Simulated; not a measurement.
A structure of (PbSe)6/(PbTe)6 rock salt (001) superlattice on PbTe off equilibrium:

```yaml
crystal:
  lattice:
    - [4.64529, 0.00000, 0.00000]
    - [0.00000, 4.64529, 0.00000]
    - [0.00000, 0.00000, 37.62482]
  atoms:
    - { symbol: Pb, position: [0.00000, 0.00000, 0.00000] }
    - { symbol: Se, position: [0.50000, 0.50000, 0.00000] }
    - { symbol: Pb, position: [0.50000, 0.50000, 0.07937] }
    - { symbol: Se, position: [0.00000, 0.00000, 0.07937] }
    - { symbol: Pb, position: [0.00000, 0.00000, 0.15875] }
    - { symbol: Se, position: [0.50000, 0.50000, 0.15875] }
    - { symbol: Pb, position: [0.50000, 0.50000, 0.23812] }
    - { symbol: Se, position: [0.00000, 0.00000, 0.23812] }
    - { symbol: Pb, position: [0.00000, 0.00000, 0.31750] }
    - { symbol: Se, position: [0.50000, 0.50000, 0.31750] }
    - { symbol: Pb, position: [0.50000, 0.50000, 0.39687] }
    - { symbol: Se, position: [0.00000, 0.00000, 0.39687] }
    - { symbol: Pb, position: [0.00000, 0.00000, 0.48021] }
    - { symbol: Te, position: [0.50000, 0.50000, 0.48021] }
    - { symbol: Pb, position: [0.50000, 0.50000, 0.56750] }
    - { symbol: Te, position: [0.00000, 0.00000, 0.56750] }
    - { symbol: Pb, position: [0.00000, 0.00000, 0.65479] }
    - { symbol: Te, position: [0.50000, 0.50000, 0.65479] }
    - { symbol: Pb, position: [0.50000, 0.50000, 0.74208] }
    - { symbol: Te, position: [0.00000, 0.00000, 0.74208] }
    - { symbol: Pb, position: [0.00000, 0.00000, 0.82937] }
    - { symbol: Te, position: [0.50000, 0.50000, 0.82937] }
    - { symbol: Pb, position: [0.50000, 0.50000, 0.91667] }
    - { symbol: Te, position: [0.00000, 0.00000, 0.91667] }
```

Method: PBE (plane waves to 420 eV, PAW). Spin–orbit coupling is left out. Its k-point mesh 7×7×1, Fermi–Dirac width 0.01 eV.

Question: What forces act on the atoms (eV/Å, in the order given), and what is the pressure?

Answer: 
```json
[
 {"atom": "Pb1", "Fx": "0.000", "Fy": "0.000", "Fz": "0.171"},
 {"atom": "Se2", "Fx": "0.000", "Fy": "0.000", "Fz": "-0.317"},
 {"atom": "Pb3", "Fx": "0.000", "Fy": "0.000", "Fz": "-0.056"},
 {"atom": "Se4", "Fx": "0.000", "Fy": "0.000", "Fz": "-0.015"},
 {"atom": "Pb5", "Fx": "0.000", "Fy": "0.000", "Fz": "-0.006"},
 {"atom": "Se6", "Fx": "0.000", "Fy": "0.000", "Fz": "0.010"},
 {"atom": "Pb7", "Fx": "0.000", "Fy": "0.000", "Fz": "0.006"},
 {"atom": "Se8", "Fx": "0.000", "Fy": "0.000", "Fz": "-0.010"},
 {"atom": "Pb9", "Fx": "0.000", "Fy": "0.000", "Fz": "0.056"},
 {"atom": "Se10", "Fx": "0.000", "Fy": "0.000", "Fz": "0.015"},
 {"atom": "Pb11", "Fx": "0.000", "Fy": "0.000", "Fz": "-0.171"},
 {"atom": "Se12", "Fx": "0.000", "Fy": "0.000", "Fz": "0.317"},
 {"atom": "Pb13", "Fx": "0.000", "Fy": "0.000", "Fz": "-0.115"},
 {"atom": "Te14", "Fx": "0.000", "Fy": "0.000", "Fz": "0.368"},
 {"atom": "Pb15", "Fx": "0.000", "Fy": "0.000", "Fz": "0.027"},
 {"atom": "Te16", "Fx": "0.000", "Fy": "0.000", "Fz": "0.011"},
 {"atom": "Pb17", "Fx": "0.000", "Fy": "0.000", "Fz": "0.005"},
 {"atom": "Te18", "Fx": "0.000", "Fy": "0.000", "Fz": "-0.002"},
 {"atom": "Pb19", "Fx": "0.000", "Fy": "0.000", "Fz": "-0.005"},
 {"atom": "Te20", "Fx": "0.000", "Fy": "0.000", "Fz": "0.002"},
 {"atom": "Pb21", "Fx": "0.000", "Fy": "0.000", "Fz": "-0.027"},
 {"atom": "Te22", "Fx": "0.000", "Fy": "0.000", "Fz": "-0.011"},
 {"atom": "Pb23", "Fx": "0.000", "Fy": "0.000", "Fz": "0.115"},
 {"atom": "Te24", "Fx": "0.000", "Fy": "0.000", "Fz": "-0.368"}
]
```

Pressure: -0.84 GPa.
